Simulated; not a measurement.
## A computed series for AlAs: thickness series

The parent structure is AlAs in the zinc blende structure (space group F-43m, No. 216; a = 5.7284 Å). Axes: x, y, z lie along the cube axes.

Free-standing slabs (2 atom(s) a layer) normal to [110] with 15 Å of vacuum; in-plane cell held at bulk.

The values are results of PBE, PAW, 420 eV (no spin-orbit coupling), not measurements.

Candidates:
(a) 4 layers
(b) 3 layers
(c) 7 layers

Base values:

```
Item                   Value
-------------------  -------
Smallest direct gap  1.78 eV
```

Problem. Order them by smallest direct gap, lowest first.

Solution. (b) 3 layers (0.60 eV), (c) 7 layers (1.43 eV), (a) 4 layers (1.68 eV)

Stability against distortions was not tested.
